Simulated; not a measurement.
Consider a 40-atom cell of (Ga,Al)2O3 started in the beta-gallia structure, site fractions Ga 0.750, Al 0.250, short-range order 0.00 in the first shell of the mixed sites (0 is random, a negative value favours unlike neighbours), space group P1 at the end. Its start:

```xyz
40
Lattice="0.0001 -6.0823 0.0001 11.9584 -0.0001 -2.9384 -0.0031 -0.0001 5.8258" Properties=species:S:1:pos:R:3 pbc="T T T"
Al     1.0329    -0.0129     4.3470
Ga     1.0264    -3.0231     4.3461
Ga     7.1216    -1.5207     2.9191
Ga     7.1147    -4.5615     2.9309
Ga    10.8188    -0.0174    -1.5015
Ga    10.8276    -3.0260    -1.5003
Ga     4.9608    -1.5196     0.0041
Ga     4.9555    -4.5633     0.0102
Al     7.9034    -0.0044    -0.0792
Al     7.9026    -3.0363    -0.0747
Ga     1.8821    -1.5101     1.3505
Ga     1.8614    -4.5738     1.3452
Ga     4.0909     0.0019     3.0044
Ga     4.0975    -3.0426     3.0058
Al    10.0415    -1.5150     1.4622
Ga    10.0588    -4.5668     1.5290
O      1.8750    -0.0029     0.0977
O      1.9274    -3.0411     0.1370
O      7.9392    -1.5238    -1.2452
O      7.9728    -4.5593    -1.2501
O      9.9574    -0.0639     2.6895
O      9.9925    -2.9786     2.6760
O      4.0383    -1.5207     4.2257
O      4.0446    -4.5617     4.2260
O      2.0238    -0.0015     2.8220
O      2.0530    -3.0415     2.7695
O      8.0832    -1.5235     1.2835
O      8.0524    -4.5581     1.2689
O      9.8320    -0.0564     0.1095
O      9.8421    -2.9848     0.1102
O      3.9178    -1.5080     1.5798
O      3.9104    -4.5766     1.5805
O      6.0333     0.0013     0.0398
O      6.0294    -3.0430     0.0400
O     11.8962    -1.5187    -1.4288
O     11.8542    -4.5653    -1.4500
O      6.0564    -0.0003     2.8692
O      6.0538    -3.0413     2.8631
O     -0.0127    -1.4653     4.3179
O      0.0393    -4.6126     4.3174
```

The mixing enthalpy is taken against the end members in the beta-gallia type (which need not be the stable form of Al2O3), relaxed in the same cell and mesh.

Computed with PBE (plane waves to 420 eV, PAW). No spin–orbit coupling; PBE gaps are too small against experiment. Its k-point mesh 4×2×4, Fermi–Dirac width 0.01 eV.

```json
[
 {"end member": "Ga2O3", "weight": "0.750", "volume per atom (Å³)": "10.97"},
 {"end member": "Al2O3", "weight": "0.250", "volume per atom (Å³)": "9.65"}
]
```

Q: Predict the alloy's volume, bond lengths, mixing enthalpy and gap.

A: 
- volume per atom = 10.60 Å³
- Ga–O bonds = 1.946 Å on average, from 1.847 to 2.123 (58)
- Al–O bonds = 1.927 Å on average, from 1.782 to 2.054 (22)
- mixing enthalpy per site of the mixed sublattice = 6 meV
- departure of the mean lattice parameter from Vegard's line = under 0.15 %, inside the noise of the relaxations
- PBE gap over the mesh and listed points off it = 2.48 eV
